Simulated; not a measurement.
## MgSe: response to strain

Base system: MgSe in the rock salt structure (space group Fm-3m, No. 225; a = 5.391 Å). Axes: x, y, z lie along the cube axes.

Strains are applied to the cell and any free atomic positions relax.

All numbers come from plane-wave PAW DFT at the LDA level (unnamed code 420 eV), no spin-orbit coupling.

Candidates:
(a) tensor shear ε_xy = +0.86 %
(b) tensor shear ε_xy = +0.29 %
(c) tensor shear ε_xy = +1.14 %

Before the change:

| Quantity | Result |
|---|---|
| Band gap | 1.72 eV |

### Question
Order them by band gap, lowest first.

### Answer
(c) tensor shear ε_xy = +1.14 % (1.59 eV), (a) tensor shear ε_xy = +0.86 % (1.62 eV), (b) tensor shear ε_xy = +0.29 % (1.69 eV)

Stability against distortions was not tested.
